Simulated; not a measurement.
In a bare Au wire along [110], 9 atoms a period, spin-degenerate bands cross the Fermi level 8 times between Γ and the zone edge.

The numbers are results of PBE (plane waves to 420 eV, PAW), not measurements. Mesh 1×1×22. No spin polarisation. It repeats along c; a and b span vacuum. An idealised model, cut from the bulk lattice. Only distortions within the start's symmetry and period were free. Values not marked SOC lack spin–orbit coupling.

What are the conductance and the two-terminal resistance of a perfect, endless piece?

Each crossing on the half of the zone with k > 0 has a partner at −k, so it gives one mode in each direction. Counting spin there are 16 modes, each carrying e²/h = 38.74 μS. G = 16 × 38.74 = 619.8 μS and R = 1/G = 1.61 kΩ, whatever the length. Scattering by phonons, roughness and contacts can only raise R.
